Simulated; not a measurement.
Bader charge (e) of the atoms of the slab's upper half, from the top down, for a constructed model of the (110) surface of bcc Nb, a cell of two sites (a+b, b-a) layer of Ga, one a cell, on the site that continues the host's stacking (bottom of the slab: a bare face, its two planes held).

All values below come from PBE (plane waves to 420 eV, PAW).

Set-up: 13 atoms, 14.2 Å thick at the start; mesh 11x8x1; 0.1 eV smearing; dipole correction on; 4 atoms held, the rest relaxed; held to the start's symmetry, so lower structures may exist; no spin, no spin-orbit, no U. It is one candidate, not shown to be the stable structure of the face.

The atoms and their depths (Å) are Ga13 0.00, Nb12 2.03, Nb11 2.09, Nb10 4.35, Nb9 4.36, Nb7 6.70, Nb8 6.70. Give the Bader charge (e) of each.

Ga13 -0.24, Nb12 0.12, Nb11 0.04, Nb10 0.05, Nb9 0.03, Nb7 0.00, Nb8 -0.01.
